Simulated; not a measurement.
Start of a relaxation of AlN (wurtzite start, 32-atom cell) (held in this type by symmetry, stable or not):

```xyz
32
Lattice="6.2600 0.0000 0.0000 -3.1300 5.4213 0.0000 0.0000 0.0000 10.0400" Properties=species:S:1:pos:R:3 pbc="T T T"
Al     0.0000     1.8071     0.0000
Al     0.0000     1.8071     5.0200
Al    -1.5650     4.5178     0.0000
Al    -1.5650     4.5178     5.0200
Al     3.1300     1.8071     0.0000
Al     3.1300     1.8071     5.0200
Al     1.5650     4.5178     0.0000
Al     1.5650     4.5178     5.0200
Al     1.5650     0.9035     2.5100
Al     1.5650     0.9035     7.5300
Al     0.0000     3.6142     2.5100
Al     0.0000     3.6142     7.5300
Al     4.6950     0.9035     2.5100
Al     4.6950     0.9035     7.5300
Al     3.1300     3.6142     2.5100
Al     3.1300     3.6142     7.5300
N      0.0000     1.8071     1.8875
N      0.0000     1.8071     6.9075
N     -1.5650     4.5178     1.8875
N     -1.5650     4.5178     6.9075
N      3.1300     1.8071     1.8875
N      3.1300     1.8071     6.9075
N      1.5650     4.5178     1.8875
N      1.5650     4.5178     6.9075
N      1.5650     0.9035     4.3975
N      1.5650     0.9035     9.4175
N      0.0000     3.6142     4.3975
N      0.0000     3.6142     9.4175
N      4.6950     0.9035     4.3975
N      4.6950     0.9035     9.4175
N      3.1300     3.6142     4.3975
N      3.1300     3.6142     9.4175
```

Computed with PBE (plane waves to 420 eV, PAW). No spin–orbit coupling. Its k-point mesh 4×4×2, Fermi–Dirac width 0.01 eV.

Held fixed: nothing of the cell; free forces relaxed under 0.03 eV/Å.

### Question
What does it relax into, and how much energy is released?

### Answer
The energy falls by 0.075 eV, and the end has space group P6_3mc, which the start had and the run cannot lower.

```xyz
32
Lattice="6.2604 0.0000 0.0000 -3.1302 5.4216 0.0000 0.0000 0.0000 10.0363" Properties=species:S:1:pos:R:3 pbc="T T T"
Al     0.0000     1.8072    -0.0139
Al     0.0000     1.8072     5.0043
Al    -1.5651     4.5180    -0.0139
Al    -1.5651     4.5180     5.0043
Al     3.1302     1.8072    -0.0139
Al     3.1302     1.8072     5.0043
Al     1.5651     4.5180    -0.0139
Al     1.5651     4.5180     5.0043
Al     1.5651     0.9036     2.4952
Al     1.5651     0.9036     7.5134
Al     0.0000     3.6144     2.4952
Al     0.0000     3.6144     7.5134
Al     4.6953     0.9036     2.4952
Al     4.6953     0.9036     7.5134
Al     3.1302     3.6144     2.4952
Al     3.1302     3.6144     7.5134
N      0.0000     1.8072     1.9007
N      0.0000     1.8072     6.9188
N     -1.5651     4.5180     1.9007
N     -1.5651     4.5180     6.9188
N      3.1302     1.8072     1.9007
N      3.1302     1.8072     6.9188
N      1.5651     4.5180     1.9007
N      1.5651     4.5180     6.9188
N      1.5651     0.9036     4.4098
N      1.5651     0.9036     9.4279
N      0.0000     3.6144     4.4098
N      0.0000     3.6144     9.4279
N      4.6953     0.9036     4.4098
N      4.6953     0.9036     9.4279
N      3.1302     3.6144     4.4098
N      3.1302     3.6144     9.4279
```
